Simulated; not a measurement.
Consider the formation energy of MgScSeN (P3m1) from the elements. Reaction: Se (P3₁21) + Mg (hcp) + Sc (hcp) + 1/2 N2 (gas) → MgScSeN (P3m1). A negative value means that the right-hand side lies lower. The value is per atom of the solid.

MgScSeN (P3m1), 4 atoms in the cell; this is a structure built by hand that this text hasn't matched to a measured one, k-point mesh 12×12×6 on the run's own vectors.
```xyz
4
Lattice="3.7271 0.0000 0.0000 -1.8635 3.2277 0.0000 0.0000 0.0000 6.5153" Properties=species:S:1:pos:R:3 pbc="T T T"
Mg     0.0000     2.1518    -0.3280
Se     0.0000     2.1518     2.3649
Sc     1.8635     1.0759     3.7558
N      1.8635     1.0759     5.6742
```

Se (P3₁21), 3 atoms in the cell, k-point mesh 12×12×8 on the run's own vectors. Conventional cell: a = 4.0658 Å, b = 4.0658 Å, c = 5.1310 Å, α = 90.00°, β = 90.00°, γ = 120.00°.

Mg (hcp, P6₃/mmc), 2 atoms in the cell, k-point mesh 24×24×12 on the run's own vectors. Conventional cell: a = 3.137 Å, b = 3.137 Å, c = 5.101 Å, α = 90.00°, β = 90.00°, γ = 120.00°.

Sc (hcp, P6₃/mmc), 2 atoms in the cell, k-point mesh 24×24×12 on the run's own vectors. Conventional cell: a = b = 3.2667 Å, c = 5.0939 Å, α = β = 90.00°, γ = 120.00°.

An isolated N2 molecule (singlet) in a box of 11 × 11 × 13 Å.

Plane-wave PAW calculations with the program, its default PAW set, cutoff 420 eV, 500 eV for r2SCAN. The structures are at rest with PBE+D3(BJ); other levels are single points on them. HSE06 runs on coarser k-point meshes, mended by the PBE difference between the two meshes. Some cells are metallic or hold partly filled levels, where a hybrid on a coarse mesh is less sure. Neutral cells; Fermi-Dirac smearing of at most 0.10 eV in the solids, energies taken to zero width. The lattices are those relaxed with PBE+D3(BJ), so at other levels the solids can be strained, which adds to the spread. A dispersion term (D3(BJ), or D4 for r2SCAN) was computed beside these levels and is taken off wherever the name lacks it. No zero-point or thermal terms.

Question: Give the value at the level PBE.

Answer: -1.05 eV/atom, for Se (P3₁21) + Mg (hcp) + Sc (hcp) + 1/2 N2 (gas) → MgScSeN (P3m1).

Question: List the value at the remaining levels and say how far they part.

Answer: 
```json
[
 {"Functional": "PBE+D3(BJ)", "value (eV/atom)": "-1.07", "less PBE": "-0.02"},
 {"Functional": "r2SCAN+D4", "value (eV/atom)": "-1.28", "less PBE": "-0.23"},
 {"Functional": "HSE06", "value (eV/atom)": "-1.18", "less PBE": "-0.13"}
]
```

The levels span 0.23 eV/atom, from r2SCAN+D4 (-1.28) to PBE (-1.05).
